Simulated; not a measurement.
Consider Ir in the fcc (Cu type) structure (space group Fm-3m, No. 225; relaxed with 0.1 eV smearing).

```xyz
1
Lattice="0.0000 1.9358 1.9358 1.9358 0.0000 1.9358 1.9358 1.9358 0.0000" Properties=species:S:1:pos:R:3 pbc="T T T"
Ir     0.0000     0.0000     0.0000
```

Cartesian axes are those of the cell as printed.

The values are results of PBE, PAW, 420 eV (scalar-relativistic without spin-orbit coupling), not measurements.

Base values:

The shortest interatomic distance is 2.738 Å.

It is then changed as follows: uniaxial strain ε_zz = +1.00 %, all other strain components held at zero; the atoms relax in the strained cell.

**Question.** Estimate the effect on the energy relative to the base, stress and shortest interatomic distance.

**Answer.** The energy rises by 2.6 meV/atom; the stress (xx, yy, zz, yz, xz, xy; compression positive) is (-2.2, -2.2, -5.6, 0.0, 0.0, 0.0) GPa; the shortest interatomic distance stays 2.738 Å.

No phonon test of stability was made. All final runs are without spin polarisation.
